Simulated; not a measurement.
Surface energy of the (210) surface of rock-salt PbSe in its 1x1 cell (cut with top plane Pb + Se, bottom plane Pb + Se), outermost plane spacing 1.39 Å in the ideal cut, worked from total energies, which count from the potentials' own zero.

Calculation: PBE (plane waves to 420 eV, PAW).

Set-up: 18 atoms, Pb9Se9, 11.1 Å thick at the start; mesh 5x4x1; 0.025 eV smearing; dipole correction on; all atoms relaxed; no symmetry held; no spin, no spin-orbit, no U.

| quantity | value |
|---|---|
| slab, Pb9Se9 | -156388.2934 eV |
| bulk cell, PbSe, on the slab's in-plane mesh | -17376.6261 eV |
| area of one face | 43.221 Å² |

**Question.** What surface energy follows, as the mean over the slab's two faces?

**Answer.** the slab holds N = 9 bulk cells, so E(slab) − N·E(bulk) = 1.341 eV. Divided by 2A = 86.44 Å² this is 15.5 meV/Å², and with 1 eV/Å² = 16.02 J/m², γ = 0.25 J/m².
